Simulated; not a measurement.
GaS under a change: Ga → Be

Base system: GaS in the beta-GaS type structure (space group P6_3/mmc, No. 194; a = 3.534 Å, c = 15.041 Å; layered, stacked along the Cartesian z axis).

Now apply this change: Be takes the place of Ga on all its sites; the structure is relaxed again.

Calculations: PBEsol-D3(BJ) (PAW, spin-orbit coupling left out), earlier PAW set. Γ-centred 11×11×3 mesh, Fermi–Dirac width 0.05 eV.

```tsv
quantity	base	changed	shift
volume per atom	20.34 Å³	15.72 Å³	-4.62 Å³
density	4.15 g/cm³	2.17 g/cm³	-1.985 g/cm³
c/a ratio	4.256	3.646	-0.6093
space group	P6_3/mmc (No. 194)	P6_3/mmc (No. 194)	–
shortest interatomic distance	2.315 Å	2.068 Å	-0.247 Å
band gap	1.29 eV	3.20 eV	+1.91 eV
gap character	indirect, Γ → M	indirect, k = (0.091, 0.091, 0) in the run's primitive reciprocal basis → M	–
smallest direct gap	1.73 eV	4.01 eV	+2.273 eV
```

The space group stays, but the relaxation leaves the beta-GaS type. In GaS each Ga has three S neighbours and one Ga neighbour (2.42 Å). In the relaxed BeS the metal–metal bond is gone, and each Be has four S neighbours (three at 2.07 Å, one at 2.17 Å). The shifts therefore include this change of bonding.

Stability against distortions was not tested. As relaxed here, BeS is a hypothetical phase, not in the database extracts checked.
